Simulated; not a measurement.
# CsCl-type SrO (model structure): band gap by level of theory

No measured value is used here.

```
level (code)     value (eV)  cell (Å³/atom)
---------------  ----------  --------------
LDA           2.65           14.04
PBE           2.81           15.38
PBEsol           ?           14.61
```

Problem. What belongs in the gaps?

Solution. 
- PBEsol, value (eV): 2.71

Computed values are for a static lattice. Levels without +SOC have no spin–orbit coupling; where heavier elements are present it shifts gaps, mostly down, and can invert bands.  LDA, PBE, PBEsol: the gap is read on the k mesh or supercell of the run alone and can be too large. Each level is taken at its own relaxed cell. The program's density-functional and Hartree–Fock values are scalar-relativistic unless marked +SOC, with PAW data made under PBE.

A model structure was made by putting elements into a prototype or built by hand; it is no filed structure, need not be a known phase, and can be a saddle point held by its symmetry.
